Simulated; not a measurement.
# O on the 1x1 (10-10) surface of wurtzite ZnO (cut with top plane O + Zn), one in a 2x1 cell, started at the site 'hollow O'

All values below come from PBE (plane waves to 420 eV, PAW).

Slab: 33 atoms, 9.4 Å thick at the start under the adsorbate (thin: gaps and levels are the slab's own); k 3x4x1, smearing 0.01 eV, dipole-corrected; 16 atoms held, the rest relaxed; no symmetry held; spin-polarised, no spin-orbit, no U, no dispersion correction. The starting moment vanished. At the end it is bonded to O + Zn. In PBE it is, or lies within 0.03 eV of, the lowest of the starts that converged.

| Quantity | Value |
|---|---|
| energy of the end state, in which the adsorbate paired with a surface O atom, against ½ O2(g) | 1.01 eV |
| change of the step from the bottom to the top vacuum level, against the clean slab | 0.97 eV |
| energy released by relaxation | 1.83 eV |
| height of the binding atom over the mean of the top host atoms | 1.15 Å |
| magnetic moment of the cell | 0.00 μB |
| largest move of a host atom | 0.56 Å |
| note | the adsorbate left its starting site by 0.8 Å |
| cost | very roughly 25 core-minutes |

A negative adsorption energy means that the adsorbate is more stable on the surface than in its reference.
